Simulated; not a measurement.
wurtzite SiC (P6_3mc) under hydrostatic pressure

Cell and atoms are relaxed with PBEsol to each stress (compression positive); bands and masses by r2SCAN with spin-orbit coupling, rigid bands (plane waves, PAW).

```xyz
4
Lattice="3.0760 0.0000 0.0000 -1.5380 2.6639 0.0000 0.0000 0.0000 5.0478" Properties=species:S:1:pos:R:3 pbc="T T T"
Si     0.0000     1.7759    -0.0021
Si     1.5380     0.8880     2.5218
C      0.0000     1.7759     1.8950
C      1.5380     0.8880     4.4188
```

```json
[
 {"stress (GPa)": "-15.00", "ln(V/V₀) (%)": "7.87", "gap (eV)": "2.761", "mean mₑ*": "0.37"},
 {"stress (GPa)": "-10.00", "ln(V/V₀) (%)": "4.95", "gap (eV)": "2.720", "mean mₑ*": "0.36"},
 {"stress (GPa)": "-5.00", "ln(V/V₀) (%)": "2.35", "gap (eV)": "2.684", "mean mₑ*": "0.36"},
 {"stress (GPa)": "0", "ln(V/V₀) (%)": "0", "gap (eV)": "2.650", "mean mₑ*": "0.36"},
 {"stress (GPa)": "5.00", "ln(V/V₀) (%)": "-2.16", "gap (eV)": "2.617", "mean mₑ*": "0.35"},
 {"stress (GPa)": "10.00", "ln(V/V₀) (%)": "-4.15", "gap (eV)": "2.587", "mean mₑ*": "0.35"},
 {"stress (GPa)": "20.00", "ln(V/V₀) (%)": "-7.74", "gap (eV)": "2.534", "mean mₑ*": "0.34"}
]
```

 Masses are conductivity masses at 300 K in electron masses, harmonic means over x, y and z.

Q: Estimate the bulk modulus from the two loads next to zero.

A: B ≈ −Δp/Δln V = 10.00 GPa/4.51 % = 220 GPa (PBEsol), a mean over this interval.

Q: How fast does the gap move on either side of zero load?

A: Under tension, (2.720 − 2.650) eV over -10.00 GPa = -7 meV/GPa, or about 1.4 eV per unit ln V; under compression, (2.587 − 2.650) eV over 10.00 GPa = -6 meV/GPa, or about 1.5 eV per unit ln V. The two slopes part by 1 meV/GPa; gaps are resolved to about 0.01 eV, which allows 2 meV/GPa, so these rows don't tell them apart.

Masses are those of dilute carriers in rigid bands with one relaxation time, without polarons. Third decimals of gaps are kept for the arithmetic. Every relaxation keeps the wurtzite phase (space group P6_3mc under this load), so a transition, a distortion that breaks the symmetry or fracture can't show.
